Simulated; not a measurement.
Consider MoTe₂ in the 2H-MoS2 type structure (space group P6_3/mmc, No. 194; a = 3.497 Å, c = 13.696 Å; layered, stacked along the Cartesian z axis).

It is then changed as follows: a free-standing slab of 2 layers (6 atoms, 3 a layer) is cut normal to the stacking axis, with 15 Å of vacuum and the in-plane cell relaxed.

Levels (PAW): PBE-D3(BJ) (420 eV, no SOC); PBE+SOC (420 eV, noncollinear with spin-orbit coupling).

The geometry is relaxed with PBE-D3(BJ).

PBE-D3(BJ) width of the top valence band: 0.99 eV
PBE-D3(BJ) smallest direct gap: 1.14 eV
PBE-D3(BJ) valence-band top at Γ: 0.00, -0.88, -0.97 eV
PBE-D3(BJ) lowest conduction level above the VBM at special points: K 1.03 eV; M 1.32 eV; Γ 2.94 eV

With PBE+SOC at the same geometry, the width of the top valence band shrinks by 0.11 eV, from 0.99 eV to 0.88 eV; the smallest direct gap drops by 0.08 eV, from 1.14 eV to 1.06 eV; the valence-band top at Γ (three highest Kramers pairs, from the VBM) becomes 0.00, -0.82, -0.86 eV (PBE-D3(BJ): 0.00, -0.88, -0.97 eV); the lowest conduction level above the VBM at special points becomes K 1.01 eV; M 1.31 eV; Γ 2.60 eV (PBE-D3(BJ): K 1.03 eV; M 1.32 eV; Γ 2.94 eV).

Single points use the geometry relaxed with PBE-D3(BJ). The spin-orbit shifts are approximate. With Te present, leaving out spin-orbit coupling can change the band edges. Stability against distortions was not tested. The D3 term's C6 switches between coordination references near this geometry, which can add small steps to energies. Labels are those of the standard path for the cell's own space group.
